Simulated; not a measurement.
Band offsets of CdSe less CdS at a (110) junction, both in the zinc blende type (CdS and CdSe held in this type, which need not be the stable form) on the lattice of InP, plain interfaces, from a 7/7 superlattice relaxed at PBE. Every level ran on that geometry; hybrids on coarser meshes.

Levels used, each named beside its values: PBE (plane waves to 420 eV, PAW); r2SCAN (plane waves to 500 eV, PAW); HSE06 (plane waves to 420 eV, PAW); HSE06 with spin-orbit coupling (plane waves to 420 eV, PAW). Geometries and values that name no level are of the first. Values not marked SOC have no spin–orbit coupling; PBE gaps are too small against experiment. Its k-point mesh 6×4×1, Fermi–Dirac width 0.01 eV. HSE06 ran on meshes of its own (5×4×5, 4×3×1, 4×3×4); its edges and gaps are taken over the mesh and over extra points off it, mostly where PBE has its edges.

```
level                     valence offset (eV)  conduction offset (eV)  alignment
------------------------  -------------------  ----------------------  ---------
PBE                                     +0.53                   -0.05          –
r2SCAN                                  +0.55                   -0.01          –
HSE06 edges, PBE line-up                  [?]                     [?]          –
HSE06                                     [?]                     [?]          –
HSE06+SOC                                 [?]                     [?]          –
```

Task: Fill in the missing entries.

Result: 
- HSE06 edges, PBE line-up, valence offset (eV): +0.60
- HSE06 edges, PBE line-up, conduction offset (eV): -0.08
- HSE06, valence offset (eV): +0.63
- HSE06, conduction offset (eV): -0.05
- HSE06+SOC, valence offset (eV): +0.72
- HSE06+SOC, conduction offset (eV): -0.05

Against the last row, PBE's valence offset differs by -0.19 eV and its conduction offset by 0.00 eV (PBE less that row).
